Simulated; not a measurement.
A geometry from early in the relaxation of a constructed model of the (0001) surface of hcp Ru, a pseudomorphic layer of Ni in the host's stacking (bottom of the slab: a bare face, its two planes held).

```xyz
7
Lattice="2.7214 0.0000 0.0000 -1.3607 2.3568 0.0000 0.0000 0.0000 29.5000" Properties=species:S:1:pos:R:3 pbc="T T T"
Ru     1.3607     0.7856     8.2128
Ru     0.0000     1.5712    10.3593
Ru     1.3607     0.7856    12.5059
Ru     0.0000     1.5712    14.6524
Ru     1.3607     0.7856    16.7989
Ru     0.0000     1.5712    18.9454
Ni     1.3607     0.7856    21.2872
```

Model: 7-atom slab, 13.1 Å thick at the start with caps and adatoms (thin: gaps and levels are the slab's own), 16x16x1 mesh, Fermi-Dirac 0.1 eV, dipole correction, one frame; symmetry of the start imposed; spin-polarised, no spin-orbit, no U.

Question: Which of the free atoms feel forces over three tenths of the largest with PBE, and what are they? Held atoms (counted from 1): 1, 2.

Answer: 

```tsv
atom	Fx (eV/Å)	Fy	Fz
Ni7	0.00	0.00	-1.26
Ru5	0.00	0.00	0.71
Ru6	0.00	0.00	0.52
```
